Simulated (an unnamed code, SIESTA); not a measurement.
# CaPdF6 (R-3, 8 atoms in the cell) computed with different codes at matched settings

Self-consistent single point.

```
CELL_PARAMETERS angstrom
      2.57050     1.48408     4.89179
     -2.57050     1.48408     4.89179
      0.00000    -2.96816     4.89179
ATOMIC_POSITIONS crystal
  Ca 0.50000 0.50000 0.50000
  Pd 0.00000 0.00000 0.00000
  F  0.38449 0.06381 0.78174
  F  0.61551 0.93619 0.21826
  F  0.78174 0.38449 0.06381
  F  0.21826 0.61551 0.93619
  F  0.06381 0.78174 0.38449
  F  0.93619 0.21826 0.61551
```

Shared settings, as the unnamed code writes them: kpoints.mp_grid.grid = 4 4 4; magnetization.spin_orbit = true; scf.occupations.method = fermi_dirac; scf.occupations.width = 0.05 eV. Potentials and cutoffs stand in the table.

```csv
code,model,pressure without Pulay correction (GPa),largest force (eV/Å),gap on the mesh (eV),cutoff
unnamed code,"PBEsol with spin-orbit coupling, PAW files made with PBE",-0.75,0.087,2.116,default
SIESTA,"GGA PBEsol with spin-orbit coupling, numerical atomic orbitals DZP, PseudoDojo PBEsol fully relativistic norm-conserving potentials (rewritten from UPF to PSML)",–,0.281,2.051,grid 400 Ry
```

A dash marks a value that a program does not give, or that is left out as unsure.

Gaps are read on the mesh.

The spread over the programs that give each value: size of the largest force within 0.194 eV/Å (the forces on F point in largely opposite directions in the two codes); gap on the mesh within 0.065 eV.

SIESTA uses small atom-centred bases, whose incompleteness enters pressures, forces and empty levels differently from a plane-wave cutoff.

The starting cell comes from a database of computed structures (which also holds hypothetical and non-ambient phases and stackings), without a prior relaxation at this level.

Keys are those of the unnamed code.
